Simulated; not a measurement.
Response to strain in LiBr

The reference is LiBr in the rock salt structure (space group Fm-3m, No. 225; a = 5.511 Å). Axes: x, y, z lie along the cube axes.

Strains are applied to the cell and any free atomic positions relax; under biaxial strain the out-of-plane vector relaxes too.

Calculations: Kohn–Sham DFT with the PBE functional, run with PAW and 420 eV plane waves, without spin-orbit coupling.

Candidates:
(a) uniaxial strain ε_yy = +0.38 %
(b) biaxial strain +4.95 %, plane normal [111], relaxed out of plane
(c) strain tensor (xx, yy, zz, yz, xz, xy) = (+1.39, −1.57, −0.57, +0.71, +0.76, −0.10) %
(d) uniaxial strain ε_xx = +3.96 %

For the base:

| Item | Result |
|---|---|
| Band gap | 4.91 eV |

Order them by band gap, lowest first.

(b) biaxial strain +4.95 %, plane normal [111], relaxed out of plane (4.34 eV), (d) uniaxial strain ε_xx = +3.96 % (4.70 eV), (c) strain tensor (xx, yy, zz, yz, xz, xy) = (+1.39, −1.57, −0.57, +0.71, +0.76, −0.10) % (4.87 eV), (a) uniaxial strain ε_yy = +0.38 % (4.89 eV)

Stability against distortions was not tested.
